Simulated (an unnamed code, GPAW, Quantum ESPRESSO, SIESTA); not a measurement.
## CsGeBr3 (P1, 5 atoms in the cell) computed with different codes at matched settings

Self-consistent single point.

```
CELL_PARAMETERS angstrom
      5.53333     0.00000     0.00000
      0.00000     5.53333     0.00000
      0.00000     0.00000     5.53333
ATOMIC_POSITIONS crystal
  Cs 0.00177 0.00335 0.99887
  Ge 0.50376 0.48010 0.51087
  Br 0.51306 0.52148 0.99795
  Br 0.00450 0.51031 0.49196
  Br 0.47691 0.98476 0.50035
```

Shared settings, as the unnamed code writes them: kpoints.mp_grid.grid = 5 5 5; scf.occupations.method = fermi_dirac; scf.occupations.width = 0.01 eV. Potentials and cutoffs stand in the table.

```csv
code,model,pressure (GPa),largest force (eV/Å),gap on the mesh (eV),cutoff
Quantum ESPRESSO,"PBEsol, PseudoDojo standard norm-conserving (PBESOL) pseudopotentials",-0.89,0.255,1.822,80 Ry
GPAW,"PBEsol, GPAW PAW datasets PBEsol (made by gpaw-setup)",-0.91,0.257,1.815,550 eV
SIESTA,"GGA PBEsol, numerical atomic orbitals DZP, PseudoDojo PBEsol standard norm-conserving potentials (rewritten from UPF to PSML)",-1.07,0.242,1.827,grid 300 Ry
unnamed code,"PBEsol, PAW files made with PBE",-0.89,0.255,1.818,420 eV
```

Size of the force on each atom (eV/Å): Sizes of forces hide their directions.

```json
[
 {"code": "Quantum ESPRESSO", "Cs1": "0.009", "Ge2": "0.096", "Br3": "0.201", "Br4": "0.152", "Br5": "0.255"},
 {"code": "GPAW", "Cs1": "0.010", "Ge2": "0.099", "Br3": "0.204", "Br4": "0.154", "Br5": "0.257"},
 {"code": "SIESTA", "Cs1": "0.049", "Ge2": "0.016", "Br3": "0.162", "Br4": "0.128", "Br5": "0.242"},
 {"code": "unnamed code", "Cs1": "0.009", "Ge2": "0.099", "Br3": "0.203", "Br4": "0.153", "Br5": "0.255"}
]
```

Gaps are read on the mesh. Another mesh or the band path gives a smaller gap, so these values are not converged in the mesh.

The spread over the programs that give each value: pressure within 0.18 GPa; largest force within 0.015 eV/Å; gap on the mesh within 0.012 eV.

SIESTA uses small atom-centred bases, whose incompleteness enters pressures, forces and empty levels differently from a plane-wave cutoff. The unnamed code's pressure is given at a fixed set of plane waves, as the other plane-wave codes print theirs. In the force vectors, SIESTA (by 0.084) lies more than 0.08 eV/Å from the median of the plane-wave programs.

On the base mesh (3 3 3) the same programs gave: the unnamed code pressure -1.24 GPa, gap on the mesh 3.200 eV; Quantum ESPRESSO pressure -1.23 GPa, gap on the mesh 3.203 eV; GPAW pressure -1.26 GPa, gap on the mesh 3.197 eV; SIESTA pressure -1.36 GPa, gap on the mesh 3.224 eV.

The values differ from the base mesh's, so the mesh still matters here: the table compares the programs at equal settings.

The starting cell comes from a database of computed structures (which also holds hypothetical and non-ambient phases and stackings), without a prior relaxation at this level. Its atoms were displaced at random from the sites of space group no. 221.

Left out of this page: CP2K (on another mesh).

Keys are those of the unnamed code.
